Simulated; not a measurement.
**zinc-blende CdTe: the defect Te on the Cd site**

These are PBE, PAW (plane waves to 420 eV) values and carry that method's errors. The supercell holds 216 host sites (3×3×3 repeats of a cell of 8 atoms), with a Γ-point k-point sampling for the final energies. Site at the start: the Cd site. Charged cells carry a point-charge image correction with potential alignment at far atoms. Dielectric constants: PBE linear response of the host. Host gap at this level: 0.58 eV. A cell of this size leaves errors of a few tenths of an eV. The semilocal functional narrows the gap, so deep levels can fall outside it. Spin–orbit coupling is left out, which matters for these heavy elements. Each state is the lowest found from its start.

Formation energies E_f are given with the Fermi level at the valence-band maximum. Chemical conditions: Cd-rich (Δμ(Cd) = 0.00 eV, Δμ(Te) = -0.93 eV; only phases computed here count, gases as isolated molecules at 0 K); Te-rich (Δμ(Cd) = -0.93 eV, Δμ(Te) = 0.00 eV; only phases computed here count, gases as isolated molecules at 0 K). Reference phases: Cd: hcp Cd, Te: trigonal Te.

Charges with a result: +1, 0. Others weren't obtained, and one of them could lie lower, also by skipping a charge.

```
charge         moment (μB)  largest move off a lattice site (Å)  image correction with alignment (eV)  E_f, Cd-rich (eV)  E_f, Te-rich (eV)
------  ------------------  -----------------------------------  ------------------------------------  -----------------  -----------------
+1                     1.0                                 0.58                                  0.09               2.81               0.96
0       not spin-polarised                                 1.01                                  0.00               3.01               1.16
```

No usable result was obtained for charge +2, −1.

Transition levels above the valence-band maximum: ε(+1/0) = 0.20 eV. With a charge missing or unsettled, these needn't be thermodynamic levels.

Flagged in the runs: zone-centre sampling.
